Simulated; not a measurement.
Phonon-limited resistivity of LaSb (Fm-3m) against temperature in μΩ·cm, PBEsol, DFPT electron-phonon coupling, linearised Boltzmann equation run with an electronic-structure code, harmonic crystal at a fixed cell.

```
T        ρ
-----  ---
50 K   2.7
77 K   7.0
100 K  ___
150 K  ___
200 K   27
250 K   34
273 K   37
300 K   41
350 K   48
400 K   55
500 K   69
600 K   82
```

Complete the blanks.


- 100 K, ρ: 10.9
- 150 K, ρ: 19.0

A metal at this level (no band gap). Only scattering by harmonic phonons is included (no impurities, grain boundaries, electron-electron scattering or thermal expansion). Spin-orbit coupling is left out. Values near or above 100 μΩ·cm, or paths under about 2 nm, lie near resistivity saturation, where the Boltzmann equation overshoots. Few carriers conduct, so the values hang on small band overlaps. The run warned that the eigensolver left some states short of its tolerance. Halving the electron mesh (24x24x24) moves the resistivity by up to 12 %. Smearing 0.20 eV; phonons on a 4x4x4 q mesh, which this run doesn't test and which matters most at low temperature.

Formula and space group known from diffraction (Crystallography Open Database), not checked to be the room-temperature form: LaSb (Fm-3m).
